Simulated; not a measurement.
**Amorphous W24O72**

It comes from a melt-quench run on a machine-learned potential (CHGNet), relaxed afterwards by DFT. O atoms were pushed apart under 1.9 Å during the dynamics, to hinder bonds among them. The hot cell started wider than the set density and was brought back towards it in steps. It is the lowest in DFT energy of 4 quenches. It is a model cell: composition and starting density were chosen by hand, and all elements were melted together. No dispersion term was used.

Methods: PBE, scalar-relativistic without spin-orbit coupling; r2SCAN, scalar-relativistic without spin-orbit coupling; HSE06, scalar-relativistic without spin-orbit coupling. Geometry, pressure, stress and energy are those of the PBE run. Its sampling: a 2×2×2 Γ-centred mesh; Fermi-Dirac width 0.02 eV; no spin polarisation. Other functionals are single points at the zone centre (r2SCAN at 500 eV; exact exchange cut at the cell's faces), free to take moments where seeds were set. At PBE the levels at the filled edge of the gap are localised (band-tail or defect states).

```yaml
number_of_atoms_in_the_cell: 96
Density (held, not predicted): 5.86 g/cm³
volume_per_atom: 16.41 Å³
Pressure on a 2×2×2 Γ-centred mesh: 2.11 GPa
Largest force and stress component on that mesh (the relaxation ran on the zone centre alone): 0.05 eV/Å and 3.0 GPa
Energy relative to WO3 (P4/nmm) (lowest mix at this level among the phases computed, not always the ambient ones): 11.7 kJ/mol-atom
Level gap on a 2×2×2 Γ-centred mesh (PBE): 2.38 eV
Level gap at the zone centre (PBE): 2.45 eV
Level gap at the zone centre (r2SCAN): 2.73 eV
Level gap at the zone centre (HSE06): 3.67 eV
```

Bonds are counted up to W-W 3.04 Å, W-O 2.56 Å, O-O 1.58 Å. Two cations that share two anions don't count as bonded, nor two that share one unless they lie closer than W-W 2.95 Å.

```json
{
  "Mean coordination of W by anions": "5.38 (1 with 4, 13 with 5, 10 with 6)",
  "Mean coordination of O": "1.79 (17 with 1, 53 with 2, 2 with 3)",
  "Mean W-O bond": "1.912 Å (spread 0.155 Å, 129 counted)",
  "Bond angle at W": "mean 105.6°, spread 28.0°"
}
```

Its density started from a set value of 5.87 g/cm³. The quench (nominally 55 K/ps over its main leg) was far faster than any real one, so the model tends to hold more defects than a real film. One small periodic cell is one sample of the glass; other quenches scatter about these values. The volume was held where the preparation left it, at a PBE pressure of 2.1 GPa. Stress components on the final sampling reach 3.0 GPa.
